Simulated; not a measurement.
System: CsGeBr3 (Pm-3m, No. 221, 5 atoms in the cell; start mp-570223). Method: PBE0 (plane waves, PAW).

Run with plane-wave cutoff 460 eV, 4×4×4 k mesh, Fermi–Dirac smearing 0.01 eV, scalar-relativistic PAW data made under PBE.

Cell (relaxed with PBEsol in the cubic high-temperature structure, with Ge held on centre by symmetry; at room temperature CsGeBr3 is rhombohedral, with Ge off centre, which widens the gap):

```yaml
crystal:
  lattice:
    - [5.47380, 0.00000, 0.00000]
    - [0.00000, 5.47380, 0.00000]
    - [0.00000, 0.00000, 5.47380]
  atoms:
    - { symbol: Cs, position: [0.00000, 0.00000, 0.00000] }
    - { symbol: Ge, position: [0.50000, 0.50000, 0.50000] }
    - { symbol: Br, position: [0.50000, 0.50000, 0.00000] }
    - { symbol: Br, position: [0.00000, 0.50000, 0.50000] }
    - { symbol: Br, position: [0.50000, 0.00000, 0.50000] }
```

**Question.** Predict the band gap and direct gap at Γ.

**Answer.** 
- band gap = 1.46 eV (on the SCF k mesh)
- direct gap at Γ = 7.38 eV

Note: cell and atoms aren't relaxed at this level (pressure 1.6 GPa).

Spin–orbit coupling is not included.

The result took roughly 110 core-seconds.

A start named mp-… is a Materials Project structure, which need not be a measured phase.

The program is a code for electronic structure.
